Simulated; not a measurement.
Cu on the (0001) surface of wurtzite GaN (2x2 Ga adatom at T4; a constructed slab, bottom: 3 H on 4 bottom sites), one in a cell of 36 Å², energies for each. Energies are against an atom of fcc Cu, without zero-point or thermal terms; each row is named by its start (#2, #3: further inequivalent places of a kind). No converged result for: 1 more start.

Host crystal: wurtzite GaN, with a band gap (PBE, scalar-relativistic without spin-orbit coupling).

Method: PBE (plane waves to 420 eV, PAW).

Model: 45-atom slab, 13.9 Å thick at the start with caps and adatoms under the adsorbate (thin: gaps and levels are the slab's own), 4x4x1 mesh, Fermi-Dirac 0.01 eV, dipole correction, 23 atoms held, the rest relaxed; each run with such symmetry as its start has; spin-polarised, no spin-orbit, no U, no dispersion correction.

A negative adsorption energy means that the adsorbate is more stable on the surface than in its reference. Starts that drift may end in the same place. Heights count from the host atoms within 0.3 Å of the top one. Moments of ungapped slabs depend on the mesh.

```csv
starting site,E_ads (eV),height (Å),nearest host atom (Å),bonded to,change of the vacuum step (eV),lateral drift (Å),moment (μB)
over Ga at depth 1.7 Å (the adsorbate broke or entered a bond of the host),0.92,0.24,Ga 2.37,2 Ga,-0.20,0.0,0.9
over Ga at depth 1.7 Å #2 (the adsorbate broke or entered a bond of the host),0.92,0.24,Ga 2.37,2 Ga,-0.20,0.0,0.9
hollow Ga-Ga-Ga,0.92,-0.23,Ga 2.51,3 Ga,-0.67,0.0,0.0
hollow Ga-Ga-Ga over Ga at depth 2.1 Å,0.99,___,Ga 2.50,3 Ga,-0.48,1.8,0.5
```

Q: Some entries are withheld; supply them.

A: 
- hollow Ga-Ga-Ga over Ga at depth 2.1 Å, height (Å): -0.10
